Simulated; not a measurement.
The starting structures come from a database of crystals and need not be the phases stable at ambient conditions.

The decay constant κ of evanescent states in the gap governs leakage through a thin film.

Here is the system:

```
CELL_PARAMETERS angstrom
      4.98462     0.00000     0.00000
      0.00000     5.26935     0.00000
      0.00000     0.00000     6.46107
ATOMIC_POSITIONS crystal
  Mg 0.01278 0.41666 0.87704
  Mg 0.51278 0.58334 0.12296
  Mg 0.51278 0.08334 0.37704
  Mg 0.01278 0.91666 0.62296
  Si 0.99957 0.92997 0.12545
  Si 0.49957 0.07003 0.87455
  Si 0.49957 0.57003 0.62545
  Si 0.99957 0.42997 0.37455
  N  0.58889 0.39050 0.84399
  N  0.08889 0.60950 0.15601
  N  0.08889 0.10950 0.34399
  N  0.58889 0.89050 0.65601
  N  0.65274 0.45165 0.40507
  N  0.15274 0.54835 0.59493
  N  0.15274 0.04835 0.90507
  N  0.65274 0.95165 0.09493
```

The cell is taken as given.

Transport runs along the normal of the first two printed cell vectors.

The gap is the functional's own, uncorrected, and κ follows it; spin-orbit coupling is left out. Mid-gap means the computed energy nearest the middle.

Q: Predict the band gap and the smallest decay constant κ at mid-gap from r2SCAN run with an electronic-structure code.

A: Gap 4.74 eV on a 6×6×6 mesh; κ = 0.347 1/Å, at the zone centre.
